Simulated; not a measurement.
Base system: RuSi (space group P2_13, No. 198).

```xyz
8
Lattice="4.7359 0.0000 0.0000 0.0000 4.7359 0.0000 0.0000 0.0000 4.7359" Properties=species:S:1:pos:R:3 pbc="T T T"
Ru     0.6119     0.6119     0.6119
Ru     2.9799     1.7560     4.1240
Ru     4.1240     2.9799     1.7560
Ru     1.7560     4.1240     2.9799
Si     3.9669     3.9669     3.9669
Si     1.5989     3.1370     0.7691
Si     0.7691     1.5989     3.1370
Si     3.1370     0.7691     1.5989
```

Cartesian axes are those of the cell as printed.

Level of theory: Kohn–Sham DFT with the PBE functional, run with PAW and 420 eV plane waves, scalar-relativistic without spin-orbit coupling.

Before the change:

```
Property            Value
---------------  --------
Band gap          0.23 eV
Volume per atom  13.28 Å³
```

Modification: uniaxial stress, 8 GPa compression along x, with the cell and atoms free to relax against it.

Q: Predict the new band gap and volume per atom.

A: The band gap goes from 0.23 eV to zero; the volume per atom decreases by 0.13 Å³ (13.28 Å³ → 13.15 Å³).

Load acts through the strain it causes; cell and atoms are relaxed under it. Beyond what the load breaks, stability against distortions was not tested. The final runs are not spin-polarised. A zero or small gap of RuSi can be the functional's error rather than a property of the material.
